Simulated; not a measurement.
Input:

A slab with vacuum along the third vector:

```xyz
15
Lattice="2.9050 0.0000 0.0000 0.0000 4.4874 0.0000 0.0000 0.0000 27.0000" Properties=species:S:1:pos:R:3 pbc="T T T"
O      0.0000     2.8547     8.0318
Ge     1.4525     2.3261     9.0244
O      0.0000     1.2264     9.8000
O      1.4525     3.5544    10.4279
Ge     0.0000     0.0056    11.2512
O      1.4525     0.8683    12.1100
O      0.0000     3.1162    12.6428
Ge     1.4525     2.2437    13.5000
O      0.0000     1.3712    14.3572
O      1.4525     3.6191    14.8900
Ge     0.0000    -0.0056    15.7488
O      1.4525     0.9330    16.5721
O      0.0000     3.2610    17.2000
Ge     1.4525     2.1613    17.9756
O      0.0000     1.6327    18.9682
```

Model: 15-atom slab, Ge5O10, 10.7 Å thick at the start, 9x6x1 mesh, Fermi-Dirac 0.025 eV, dipole correction, single point; on the structure that PBE left under its start's symmetry; no spin, no spin-orbit, no U.

Q: Predict the electron affinity (the ionisation potential less the bulk band gap) from r2SCAN, at the PBE geometry.

A: 6.72 eV

Q: What ionisation potential (bulk valence edge below the top vacuum level) does r2SCAN, at the PBE geometry give?

A: 8.63 eV

Q: Estimate the surface energy (mean of both faces) that r2SCAN, at the PBE geometry returns for this input.

A: 1.19 J/m²
